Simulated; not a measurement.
**The (101) surface of C54 TiSi2 (axes named so that a < b < c) in its 1x1 cell (cut with top plane 4 Si + 2 Ti, bottom plane 4 Si + 2 Ti), outermost plane spacing 2.10 Å in the ideal cut**

Computed with r2SCAN, at the PBE geometry (plane waves to 500 eV, PAW).

Set-up: 36 atoms, Si24Ti12, 10.5 Å thick at the start (thin: gaps and levels are the slab's own); mesh 8x5x1; 0.1 eV smearing; dipole correction on; single point; on the structure that PBE left under its start's symmetry; no spin, no spin-orbit, no U.

```
Quantity                                                  Result
-----------------------------------  ---------------------------
surface energy (mean of both faces)                   1.92 J/m^2
work function of the top face                            4.23 eV
cost                                 very roughly 7 core-minutes
```
